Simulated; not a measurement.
**HfS2: response to strain**

The parent structure is HfS2 in the CdI2 type structure (space group P-3m1, No. 164; a = 3.547 Å, c = 5.577 Å; layered, stacked along the Cartesian z axis). Axes: x lies along a and z along c of the hexagonal cell.

Strains are applied to the cell and any free atomic positions relax; under biaxial strain the out-of-plane vector relaxes too.

Method: PBEsol-D3(BJ) (plane waves to 420 eV, PAW, no SOC).

Candidates:
(a) biaxial strain −0.50 %, plane normal [001], relaxed out of plane
(b) biaxial strain +1.50 %, plane normal [001], relaxed out of plane
(c) biaxial strain +2.00 %, plane normal [001], relaxed out of plane

Q: Order them by out-of-plane strain, highest first.

A: (a) biaxial strain −0.50 %, plane normal [001], relaxed out of plane (+0.16 %), (b) biaxial strain +1.50 %, plane normal [001], relaxed out of plane (-0.55 %), (c) biaxial strain +2.00 %, plane normal [001], relaxed out of plane (-0.74 %)

No phonon test of stability was made.

The program is a code for electronic structure.
